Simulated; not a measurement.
Terminations of the (100) surface of germanium, measured from the surface '1 pair of surface atoms bonded, H on every dangling bond'. Atoms come from or go to: Cl: ½ Cl2(g), Ga: alpha gallium, Ge: germanium, H: ½ H2(g). ΔE is the energy of forming the row's surface from that one (negative: more stable at these reservoirs); the vacuum level's shift is aligned on the shared bottom. No zero-point or thermal terms. These are constructed structures in small cells; real faces may alloy, dewet or reconstruct in larger ones, and not all known structures of the face are among them. Slabs of about 17 Å with all that they carry, Fermi-Dirac smearing of 0.025 eV. Bottom of the slabs: built like the top, H on every dangling bond, free. Relaxed from the named starts with such symmetry as they have, on meshes of like density; energies extrapolated to zero smearing; no spin-orbit coupling, no U. Spin-polarised runs, if any, are marked in brackets, and their order is one that fits the cell; the others ran without spin. Where a second, spin-polarised start was run, the lower counts. A dash marks a value that is undefined for that row (no clear gap, or no work function of a gapped slab) or was not read reliably on its mesh.

All values below come from PBE (plane waves to 420 eV, PAW).

```json
[
 {"surface": "1 pair of surface atoms bonded, Ga on one of 2 atoms of the third shell, no caps [spin start, no net moment]", "atoms added per 1x1": "+0.5 Ga, -0.5 Ge, -1 H", "ΔE per 1x1 (eV)": "[?]", "shift of the vacuum level (eV)": "-0.07", "work function (eV)": "4.58"},
 {"surface": "1 pair of surface atoms bonded, Ga on one of 2 atoms of the third shell, H on every dangling bond [spin start, no net moment]", "atoms added per 1x1": "+0.5 Ga, -0.5 Ge", "ΔE per 1x1 (eV)": "0.14", "shift of the vacuum level (eV)": "0.36", "work function (eV)": "5.06"},
 {"surface": "1 pair of surface atoms bonded, Ga on one of 2 atoms under the surface, no caps [spin start, no net moment]", "atoms added per 1x1": "+0.5 Ga, -0.5 Ge, -1 H", "ΔE per 1x1 (eV)": "[?]", "shift of the vacuum level (eV)": "0.06", "work function (eV)": "4.64"},
 {"surface": "1 pair of surface atoms bonded, Cl on every dangling bond", "atoms added per 1x1": "+1 Cl, -1 H", "ΔE per 1x1 (eV)": "[?]", "shift of the vacuum level (eV)": "1.53", "work function (eV)": "–"}
]
```

Q: Some entries are withheld; supply them.

A: 
- 1 pair of surface atoms bonded, Ga on one of 2 atoms of the third shell, no caps [spin start, no net moment], ΔE per 1x1 (eV): 0.52
- 1 pair of surface atoms bonded, Ga on one of 2 atoms under the surface, no caps [spin start, no net moment], ΔE per 1x1 (eV): 0.59
- 1 pair of surface atoms bonded, Cl on every dangling bond, ΔE per 1x1 (eV): -1.41
